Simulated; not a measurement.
Band offset of AlAs/Al0.75In0.25As (001) on GaAs by the potential line-up, from a (001) superlattice of 6 double layers of AlAs and 6 of Al0.75In0.25As (both in the zinc blende type), in-plane lattice that of GaAs; the cell holds Al42As48In6 (the alloy is one fixed pattern in a 16-atom cell, repeated, and so ordered). Offsets are the edge of Al0.75In0.25As less that of AlAs.

Values marked by level come from PBE (plane waves to 420 eV, PAW); HSE06 (plane waves to 420 eV, PAW). Geometries and values that name no level are of the first. Spin–orbit coupling is left out; PBE gaps are too small against experiment. Its k-point mesh 4×4×1, Fermi–Dirac width 0.01 eV. HSE06 ran on meshes of its own (5×5×4, 2×2×3); its edges and gaps are taken over the mesh and over extra points off it, mostly where PBE has its edges.

| quantity (eV) | AlAs | Al0.75In0.25As |
|---|---|---|
| valence edge over the bulk's mean potential (HSE06) | 0.614 | 0.994 |
| conduction edge over the same (HSE06) | 2.709 | 3.039 |

In the superlattice the mean electrostatic potential energy in Al0.75In0.25As lies -0.227 eV against that in AlAs (PBE).

### Question
Work out the offsets and the type of alignment.

### Answer
Valence: 0.994 − (0.614) + (-0.227) = +0.153 eV. Conduction: 3.039 − (2.709) + (-0.227) = +0.103 eV. The junction is type II (staggered).
